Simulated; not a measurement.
Checking a run of the program on a (100) slab of Ba (cut from a parent of space group no. 229; 4 atoms in the cell). The aim is a self-consistent single point with DFT, PBE, plane waves, PAW files.

Cell that was meant: a = 5.0200 Å, b = 5.0200 Å, c = 21.5300 Å, α = 90.00°, β = 90.00°, γ = 90.00°.

Part of the input:

Input:
```yaml
  lattice:
    - [5.02000000, 0.00000000, 0.00000000]
    - [0.00000000, 5.02000000, 0.00000000]
    - [0.00000000, 0.00000000, 11.20610400]
  atoms:
    - { symbol: Ba, position: [0.01237600, 0.96273500, 0.39440500] }
    - { symbol: Ba, position: [0.48133600, 0.51803500, 0.15616500] }
    - { symbol: Ba, position: [0.01880700, 0.00617500, 0.84383500] }
    - { symbol: Ba, position: [0.48748100, 0.51305500, 0.62217800] }
basis:
  ecutwfc: 420.0
kpoints:
```

Log, with long lists cut:

```
WARN dft: RAYON_NUM_THREADS=1 ignored (pool sized by the plan → 1); use --threads N
Pseudopotentials: kind: paw
   [... lines left out ...]
Bands: 24, of which v1, the nominal top of the filled ones, is band 20 counted from 1 (19 counted from 0)
Symmetry: 1 space group operations
Space group: P1 (ITA 1), of the structure as read, at distance tolerance 6.6e-5 Å
k-points: 10 of 16 (time reversal used)
Initial density: superposition of atomic densities (neutral atoms: chi_scale 0, normalization atom)
Initial wavefunctions: pseudopotential atomic-orbital guess
Eigensolver: davidson
Functional: x = pbe(κ = 0.804, μ = 0.2195149727645171), c = pbe(β = 0.06672455060314922)
SCF iter   1: F=—  HF=-23798.909134 eV  |F-HF|=—  |Δ(HF+E_count)|=         —  Δρ=7.04e-3  dr2=2.33e0  ethr=3.10e-3  p=0.017 e·Å  D=1.08e-2 V/Å  ΔV_dip=-0.12 eV  dr2_dipole=4.72e-1  V_vac-E_F(+/−)=-3.00/-1.87 eV  ⟨swp⟩=8.6  Hψ=1333  notcnv=0
all-band conjugate gradients solve this SCF's bands
efield: sawtooth ramp at fractional position 0.9500 (placed from the atoms, in the widest stretch of the axis that holds none …
   [... lines left out ...]
WARN: efield: at this solve's end the planar-averaged density reaches 2.07e-1 e/Å³ inside the ramp window [0.8608, 0.1392] (bound 1e-5 e/Å³) …
SCF 1 converged in 9 iterations: F = -23798.733043 eV  dr2 = 2.58e-8
the forces of this run sum to 8.089e-2 eV/Å along one axis, over √4 times 1.000e-2 eV/Å (the walk's relax.f_tol, or that key's default on a run that moves no …
Stability not checked (fill_not_monotonic)
Free energy (F): -23798.733043 eV
Internal energy: -23798.729751 eV  (E = F + TS)
E sigma→0 (E₀):  -23798.732220 eV
Entropy (-TS):   -0.003291 eV (-0.823 meV/atom)
Fermi energy:    4.899121 eV
   [... lines left out ...]
Levels:          The Fermi level and band energies are counted from a zero that moves with the ramp; work functions are not
   [... lines left out ...]
--- Forces (eV/Å), atoms counted from 1 ---
  atom   1  Ba    -0.19035419     0.36850896     0.09345834
  atom   2  Ba     0.15529563    -0.19472178    -0.31654900
  atom   3  Ba    -0.17352046     0.02661212     0.45491055
  atom   4  Ba     0.20857999    -0.20039937    -0.15093416
```

Task: Can these results be used? Check the input.

Result: The run is not sound. The fault is too little vacuum between periodic images. Layers that are a few Å apart interact, so the cell no longer models an isolated surface or sheet. To fix it, widen the vacuum. The run converged in 9 iterations without an error; against the sound input the free energy falls by 265 meV/atom and the largest force goes from 0.427 to 0.488 eV/Å.

An input that runs soundly differs in these lines (not the only fix; some lines may just follow from the change or write a value another way):
```diff
-    - [0.00000000, 0.00000000, 11.20610400]
+    - [0.00000000, 0.00000000, 21.53000000]
-    - { symbol: Ba, position: [0.01237600, 0.96273500, 0.39440500] }
-    - { symbol: Ba, position: [0.48133600, 0.51803500, 0.15616500] }
-    - { symbol: Ba, position: [0.01880700, 0.00617500, 0.84383500] }
-    - { symbol: Ba, position: [0.48748100, 0.51305500, 0.62217800] }
+    - { symbol: Ba, position: [0.01237600, -0.03726500, 0.44288100] }
+    - { symbol: Ba, position: [0.48133600, 0.51803500, 0.31888000] }
+    - { symbol: Ba, position: [0.01880700, 0.00617500, 0.67680400] }
+    - { symbol: Ba, position: [0.48748100, 0.51305500, 0.56143400] }
```

With that input, the run converged in 13 iterations: free energy E − TS (on the zero of these files) -23797.6737 eV; Fermi level (on the code's own zero) 1.59 eV; largest force (vector length) 0.427 eV/Å (DFT, PBE, plane waves, PAW files).

On the sound input: the starting cell has typed, rounded lattice constants, without a prior relaxation at this level. The slab is cut from that crystal, and its faces are unrelaxed. Its atoms were displaced at random.
